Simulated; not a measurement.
The reference is V3Ge in the A15 (Cr3Si type) structure (space group Pm-3n, No. 223; a = 4.738 Å; run as a weak ferromagnet, 0.9 μB per cell, a moment sensitive to the mesh). Axes: x, y, z lie along the cube axes.

Level of theory: r2SCAN, PAW, 500 eV (without spin-orbit coupling), earlier PAW set.

Before the change:

```
Property           Result
---------------  --------
Pressure          0.0 GPa
Volume per atom  13.30 Å³
Band gap             zero
```

One thing is altered: biaxial strain +0.76 %, plane normal [110], relaxed out of plane (Cartesian); in-plane vectors clamped, the third vector and the atoms free.

Task: How does this affect the energy relative to the base, pressure, volume per atom and band gap?

Result: The energy increases by 1.2 meV/atom; the pressure (mean of the normal stresses, compression positive) goes from zero to -1.3 GPa; the volume per atom rises by 0.089 Å³ (13.30 Å³ → 13.38 Å³); the band gap is still zero.

The weak ferromagnetism is a product of this level of theory: real V3Ge is a non-magnetic metal and a superconductor at low temperature. Without a gap, meshes like the base's 10×10×10 leave anisotropic stresses uncertain by several tenths of a GPa, and small strain energies with them. Stability against distortions was not tested.
